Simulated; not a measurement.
## Unnamed-code run on MgF2 (Cmm2, 6 atoms in the cell): self-consistent single point

Computed with PBE (plane waves, PAW; the unnamed code).

The input file:

Unnamed-code input:
```yaml
# MgF2
crystal:
  lattice:
    - [4.596900, 0.000000, 0.000000]
    - [0.000000, 4.596900, 0.000000]
    - [0.000000, 0.000000, 3.034750]
  atoms:
    - { symbol: Mg, position: [0.000000, 0.000000, 0.016476] }
    - { symbol: Mg, position: [0.500000, 0.500000, 0.500000] }
    - { symbol: F, position: [0.303000, 0.303000, 0.000000] }
    - { symbol: F, position: [0.803000, 0.197000, 0.500000] }
    - { symbol: F, position: [0.197000, 0.803000, 0.500000] }
    - { symbol: F, position: [0.697000, 0.697000, 0.000000] }
basis:
  ecutwfc: 420.0 eV
kpoints:
  mp_grid: { grid: [6, 6, 8] }
hamiltonian:
  xc: pbe
  pseudopotentials: { kind: paw }
scf:
  occupations: { method: fermi_dirac, width: 0.05 eV }
output:
  forces: true
  eigenvalues: true
  stress: true
```

Output, abridged:

```
WARN dft: RAYON_NUM_THREADS=1 ignored (pool sized by the plan → 1); use --threads N
Pseudopotentials: kind: paw
Pseudopotential: Mg, paw, valence charge 10
Pseudopotential: F, paw, valence charge 7
Crystal: 6 atoms, lattice volume = 64.129 Å³
Basis set: ecut = 420 eV, 1227 PW (Γ), exchange–correlation on 64×64×48 points (8 copies of the dense FFT grid, shifted against one another)
Bands: 30, of which v1, the nominal top of the filled ones, is band 24 counted from 1 (23 counted from 0)
Symmetry: 4 space group operations
Space group: Cmm2 (ITA 35), of the structure as read, at distance tolerance 4.0e-5 Å
k-points: 65 of 288 (time reversal used)
Initial density: superposition of atomic densities (neutral atoms: chi_scale 0, normalization atom), corrected by the library's trained network
Initial wavefunctions: pseudopotential atomic-orbital guess
Eigensolver: davidson
Functional: x = pbe(κ = 0.804, μ = 0.2195149727645171), c = pbe(β = 0.06672455060314922)
SCF iter   1: F=—  HF=-7091.016972 eV  |F-HF|=—  |Δ(HF+E_count)|=         —  Δρ=7.01e-4  dr2=1.83e-4  ethr=1.77e-3  ⟨swp⟩=5.9  Hψ=8771  notcnv=0  defer=4
all-band conjugate gradients solve this SCF's bands
preconditioner: auto → Resta (q_TF=auto, 2.600 Å⁻¹)
SCF iter   2: F=—  HF=-7091.016934 eV  |F-HF|=—  |Δ(HF+E_count)|=   3.81e-5  Δρ=4.02e-4  dr2=7.45e-5  ethr=3.82e-7  ⟨swp⟩=2.3  Hψ=4079  notcnv=0  defer=10
SCF iter   3: F=—  HF=-7091.017144 eV  |F-HF|=—  |Δ(HF+E_count)|=   2.10e-4  Δρ=1.89e-4  dr2=1.63e-5  ethr=1.55e-7  ⟨swp⟩=2.0  Hψ=3391  notcnv=0  defer=10
SCF iter   4: F=—  HF=-7091.017141 eV  |F-HF|=—  |Δ(HF+E_count)|=   3.33e-6  Δρ=4.49e-5  dr2=9.98e-7  ethr=3.39e-8  ⟨swp⟩=2.5  Hψ=2970  notcnv=0  defer=10
SCF iter   5: F=—  HF=-7091.017142 eV  |F-HF|=—  |Δ(HF+E_count)|=   5.79e-7  Δρ=2.51e-5  dr2=2.42e-7  ethr=2.08e-9  ⟨swp⟩=2.0  Hψ=3129  notcnv=0  defer=10
SCF iter   6: F=-7091.017142 eV  HF=-7091.017142 eV  |F-HF|=2.29e-9  |Δ(HF+E_count)|=   3.39e-7  Δρ=6.26e-6  dr2=1.15e-8  ethr=2.08e-10  ⟨swp⟩=7.4  Hψ=8155  notcnv=0
SCF 1 converged in 6 iterations: F = -7091.017142 eV  dr2 = 1.15e-8
SCF converged after 6 iterations
Free energy (F): -7091.017142 eV
Harris-Foulkes:  -7091.017142 eV  (|F-HF|=2.29e-9)
Internal energy: -7091.017142 eV  (E = F + TS)
E sigma→0 (E₀):  -7091.017142 eV
Fermi energy:    6.276943 eV
--- Per-component energies (eV) ---
  E_band       = -809.435718
  E_kinetic    = 988.741961
  E_local      = -5277.897202  (includes V_loc(G=0)·N_el)
  E_nonlocal   = 484.069739
  E_hartree    = 1902.658434
  E_xc         = -381.249159
  E_vxc        = -489.239545  (∫ρ·V_xc dr)
  E_paw        = -1387.846677  (= ΣΔE_a)
  E_vpaw       = -320.441273  (= ΣTr[D̂ρ^β])
  E_aug_tail   = 0.008268  (compensation charges beyond the density's cutoff)
  E_ewald      = -3419.502505
  E_smearing   = -0.000000  (= −TS)
  E_closure    = 0.000000  (closes the sum)
  Σ components = -7091.017142   (vs F -7091.017142, Δ=0.00e0)
--- Forces (eV/Å), atoms counted from 1 ---
  atom   1  Mg    -0.00000000    -0.00000000    -0.50050688
  atom   2  Mg     0.00000000    -0.00000000     0.01284969
  atom   3  F     -0.03805028    -0.03805028     0.00883029
  atom   4  F     -0.05712097     0.05712097     0.23499228
  atom   5  F      0.05712097    -0.05712097     0.23499228
  atom   6  F      0.03805028     0.03805028     0.00883029
  max |Σ_I F_I| component: 1.20e-5 eV/Å
--- Stress (GPa, compression-positive) ---
        6.546513      -0.114812       0.000000
       -0.114812       6.546513       0.000000
        0.000000       0.000000       7.162073
  P = ⅓ Tr σ = 6.7517 GPa (67.517 kbar)
  The stress holds the Pulay correction. Without it, at fixed plane waves, as pw.x and ABINIT print it: P = 6.0689 GPa
--- Band table (eV; the first three rows and the last of 65) ---
  k-point 0: bands = ["-68.1286", "-68.1246", "-34.9098", "-34.9071", "-34.8815", "-34.8785", "-34.8768", "-34.8719", "-18.1885", "-17.3248", "-17.3212", "-17.2606", "-1.5076", "0.0507", "0.4975", "0.5007", "0.6916", "0.7188", "1.3750", "1.3751", [...]
  k-point 1: bands = ["-68.1282", "-68.1243", "-34.9078", "-34.9051", "-34.8838", "-34.8814", "-34.8791", "-34.8784", "-18.1279", "-17.3160", "-17.3124", "-17.2667", "-1.4072", "0.1583", "0.5404", "0.5455", "0.5490", "0.6638", "1.2384", "1.2388", [...]
  k-point 2: bands = ["-68.1273", "-68.1234", "-34.9029", "-34.9006", "-34.9001", "-34.8966", "-34.8813", "-34.8782", "-17.9644", "-17.2977", "-17.2946", "-17.2910", "-1.1330", "0.2199", "0.4636", "0.4665", "0.6171", "0.6207", "0.9629", "0.9931", [...]
  k-point 64: bands = ["-68.1261", "-68.1222", "-34.9241", "-34.9211", "-34.8955", "-34.8919", "-34.8827", "-34.8788", "-17.4841", "-17.4806", "-17.3098", "-17.3062", "-1.1973", "-1.1807", "-0.4668", "-0.4655", "1.1158", "1.1580", "1.2097", [...]
```

The run converged in 6 iterations.

The starting cell has typed, rounded lattice constants, without a prior relaxation at this level. Its lattice was rescaled by up to half a per cent. One atom was moved a little off its site on purpose. With a pressure of about 7 GPa the cell is away from its equilibrium volume at this level. The unnamed code's pressure includes its estimate of the finite-basis (Pulay) stress. Without the estimate this run gives 6.07 GPa.
